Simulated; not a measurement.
This input is the reference run, ZnSe in the zinc blende structure (space group F-43m, No. 216), at r2SCAN (plane waves to 500 eV, PAW, no SOC):

Input:
```yaml
crystal:
  lattice:
    - [0, 2.8327284511, 2.8327284511]
    - [2.8327284511, 0, 2.8327284511]
    - [2.8327284511, 2.8327284511, 0]
  atoms:
    - { symbol: Se, position: [0.75, 0.75, 0.75] }
    - { symbol: Zn, position: [0, 0, 0] }
basis: { ecutwfc: 500, ecutrho_ratio: 4, xc_grid: 4, fft_grid_basis: typed }
kpoints: { mp_grid: { grid: [23, 23, 23] } }
hamiltonian:
  xc: r2scan
  dispersion: none
  pseudopotentials: { kind: paw }
scf: { occupations: { method: fermi_dirac, width: 0.0259 }, convergence: { dr2_threshold: 0.0000000002 } }
output: { forces: true, stress: true }
checkpoint: { write: state.ck, write_every: 1000 }
```

### Question
Write the input for this change: 0.455 electrons added to each cell, a density of 1.0×10^22 cm⁻³, with a uniform compensating background and a 300 K Fermi–Dirac width. Relax the atoms at fixed cell, to forces below 0.005 eV/Å in at most 30 steps.

### Answer
Input:
```yaml
crystal:
  lattice:
    - [0, 2.8327284511, 2.8327284511]
    - [2.8327284511, 0, 2.8327284511]
    - [2.8327284511, 2.8327284511, 0]
  atoms:
    - { symbol: Se, position: [0.75, 0.75, 0.75] }
    - { symbol: Zn, position: [0, 0, 0] }
basis: { ecutwfc: 500, ecutrho_ratio: 4, xc_grid: 4, fft_grid_basis: typed }
kpoints: { mp_grid: { grid: [23, 23, 23] } }
hamiltonian:
  xc: r2scan
  dispersion: none
  pseudopotentials: { kind: paw }
total_charge: -0.454616
scf: { occupations: { method: fermi_dirac, width: 0.0259 }, convergence: { dr2_threshold: 0.0000000002 } }
relax: { f_tol: 0.005, max_steps: 30 }
output: { forces: true, stress: true }
checkpoint: { write: state.ck, write_every: 1000 }
```
This is the input that was run; other choices of cell and start are equally valid.

Carriers are added with a uniform compensating background; total energy and stress of such cells depend on the potential's zero and are not compared. Relaxations can't break the symmetry they start with, and stability was not tested.
